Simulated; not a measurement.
Substrate model: Si(111) 1x1 surface, 6 top atoms, 3 bilayers, bottom bilayer H-capped and fixed, every top atom capped by Br; cell 11.5 x 6.6 Å; one cap replaced by H; about 7 Å thick over the host's atoms, 18 atoms held. Computed with PBE-D3(BJ) (plane waves to 420 eV, PAW). Sampling: 1x2x1 k points. The slab states are spin-polarised. No spin-orbit coupling. Results hold for this slab, coverage and mesh. No zero-point or entropy terms are included. Each state was relaxed from one prepared geometry.

End state of this step: two adsorbed atoms pair up and leave as HBr (to a Si site 3.8 Å from the first). Atoms near the product:

| atom | x (Å) | y (Å) | z (Å) |
|---|---|---|---|
| Si(15) | 3.836 | 0.051 | 9.463 |
| Si(16) | 5.767 | 3.368 | 9.476 |
| Br(29) | 3.781 | 0.076 | 11.740 |
| Br(30) | 5.430 | 3.339 | 12.749 |
| Br(45) | 7.584 | 0.018 | 11.742 |
| H(47) | 4.828 | 2.054 | 12.416 |

### Question
What energy does it take to move HBr into the gas, one a cell, with the surface relaxed behind it, and what are its closest contacts before it leaves?

### Answer
0.36 eV. Its closest contacts to the rest of the cell: H(47)...Br(29) 2.34 Å, Br(30)...Si(16) 3.29 Å, H(47)...Si(16) 3.35 Å.
